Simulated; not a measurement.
```
CELL_PARAMETERS angstrom
     33.42375     0.00000     0.00000
     16.24765    15.75610    -0.80405
      0.00000     0.00000     3.21620
ATOMIC_POSITIONS crystal
  B  0.07751 0.00803 0.47055
  P  0.01810 0.13277 0.51726
  B  0.05365 0.17421 0.53050
  P  0.99331 0.29912 0.56631
  B  0.99479 0.00841 0.98294
  P  0.93511 0.13309 0.02850
  B  0.97037 0.17450 0.03072
  P  0.90998 0.29920 0.06638
  B  0.94529 0.34064 0.07543
  P  0.88414 0.46540 0.10010
  B  0.86209 0.34084 0.57817
  P  0.80098 0.46529 0.60338
  B  0.24600 0.00570 0.48925
  P  0.18617 0.13095 0.53867
  B  0.22296 0.17105 0.59239
  P  0.16184 0.29744 0.61464
  B  0.16089 0.00764 0.97117
  P  0.10157 0.13246 0.01972
  B  0.13779 0.17327 0.04596
  P  0.07726 0.29873 0.08058
  B  0.11310 0.34012 0.11575
  P  0.05172 0.46632 0.13510
  B  0.02898 0.34044 0.58649
  P  0.96780 0.46562 0.60973
  B  0.41796 0.00437 0.62175
  P  0.35587 0.12965 0.62971
  B  0.39117 0.17167 0.65484
  P  0.32990 0.29684 0.67710
  B  0.33367 0.00120 0.07731
  P  0.27204 0.12798 0.09498
  B  0.30724 0.17090 0.12973
  P  0.24576 0.29714 0.14856
  B  0.28160 0.33854 0.18293
  P  0.22096 0.46405 0.21635
  B  0.19701 0.33985 0.64974
  P  0.13582 0.46627 0.67187
  B  0.17259 0.50639 0.72365
  P  0.11265 0.63175 0.77093
  B  0.14982 0.67205 0.80209
  P  0.09326 0.79783 0.88103
  B  0.08678 0.50938 0.16992
  P  0.02523 0.63621 0.18677
  B  0.06392 0.67451 0.28035
  P  0.00919 0.79944 0.38818
  B  0.01794 0.84107 0.90813
  P  0.95975 0.96684 0.98744
  B  0.93421 0.85250 0.51848
  P  0.87622 0.97210 0.55098
  B  0.58523 0.00569 0.64372
  P  0.52307 0.13032 0.65671
  B  0.55808 0.17187 0.66095
  P  0.49687 0.29634 0.68500
  B  0.50176 0.00553 0.13962
  P  0.43957 0.13032 0.15045
  B  0.47488 0.17181 0.16427
  P  0.41363 0.29657 0.18789
  B  0.44897 0.33799 0.19659
  P  0.38846 0.46270 0.23100
  B  0.36559 0.33811 0.69686
  P  0.30515 0.46304 0.73149
  B  0.34070 0.50446 0.74428
  P  0.28114 0.62927 0.78983
  B  0.31632 0.67115 0.79496
  P  0.25792 0.79722 0.86080
  B  0.25721 0.50480 0.24211
  P  0.19776 0.62971 0.28937
  B  0.23348 0.67137 0.30496
  P  0.17565 0.79745 0.37179
  B  0.18279 0.83982 0.88599
  P  0.12525 0.96573 0.95526
  B  0.10050 0.84008 0.39605
  P  0.04238 0.96600 0.46471
  B  0.75002 0.00724 0.61968
  P  0.68829 0.13171 0.63275
  B  0.72175 0.17533 0.61193
  P  0.66155 0.29848 0.64068
  B  0.66807 0.00604 0.13763
  P  0.60603 0.13057 0.15090
  B  0.64064 0.17254 0.14515
  P  0.57961 0.29672 0.16955
  B  0.61427 0.33872 0.15682
  P  0.55414 0.46209 0.18967
  B  0.53195 0.33775 0.68335
  P  0.47148 0.46190 0.71703
  B  0.50668 0.50281 0.70768
  P  0.44668 0.62626 0.74859
  B  0.48326 0.66384 0.71058
  P  0.42479 0.78452 0.74500
  B  0.42373 0.50412 0.23284
  P  0.36386 0.62887 0.27696
  B  0.39890 0.67039 0.27152
  P  0.34012 0.79644 0.34334
  B  0.34831 0.83860 0.86179
  P  0.29486 0.96280 0.98023
  B  0.26499 0.83955 0.37518
  P  0.20891 0.96512 0.45820
  B  0.91202 0.01103 0.51097
  P  0.85225 0.13430 0.55359
  B  0.88740 0.17529 0.54459
  P  0.82702 0.29941 0.57954
  B  0.82886 0.01271 0.06940
  P  0.76873 0.13544 0.09550
  B  0.80486 0.17504 0.07200
  P  0.74475 0.29839 0.10562
  B  0.77936 0.34047 0.09355
  P  0.71841 0.46466 0.11923
  B  0.69754 0.33852 0.62184
  P  0.63737 0.46169 0.65107
  B  0.67075 0.50546 0.63187
  P  0.60904 0.62998 0.64672
  B  0.64306 0.67247 0.63685
  P  0.58003 0.79713 0.63847
  B  0.59047 0.50146 0.16732
  P  0.53025 0.62412 0.19333
  B  0.56122 0.67089 0.15764
  P  0.49822 0.79598 0.15360
  B  0.53195 0.83850 0.14407
  P  0.46701 0.96317 0.12476
  B  0.44927 0.83780 0.65549
  P  0.38322 0.96105 0.59403
  B  0.83598 0.50686 0.60785
  P  0.77391 0.63150 0.62184
  B  0.80881 0.67317 0.62956
  P  0.74521 0.79786 0.62909
  B  0.75305 0.50657 0.11366
  P  0.69109 0.63108 0.12816
  B  0.72562 0.67303 0.12846
  P  0.66241 0.79771 0.13231
  B  0.69692 0.83944 0.13479
  P  0.63355 0.96412 0.13736
  B  0.61417 0.83932 0.63827
  P  0.55036 0.96399 0.63629
  B  0.00311 0.50760 0.63529
  P  0.94114 0.63293 0.64383
  B  0.97591 0.67618 0.67222
  P  0.91041 0.80007 0.62266
  B  0.91945 0.50689 0.11423
  P  0.85737 0.63170 0.12603
  B  0.89219 0.67394 0.14130
  P  0.82763 0.79860 0.12552
  B  0.86132 0.84140 0.12193
  P  0.79778 0.96630 0.10931
  B  0.77941 0.83997 0.63012
  P  0.71612 0.96464 0.62932
```

Relaxed with PBE.

Problem. Which line defects does this cell hold, and where do they run?

Solution. BP (zinc blende), 30 degree partial dipole on the glide set: two lines along the third cell vector, Burgers vector (0.93, 0.00, 1.61) Å and its opposite, glide plane {111}, near (x, y) = (12, 11) Å and (27, 14) Å.
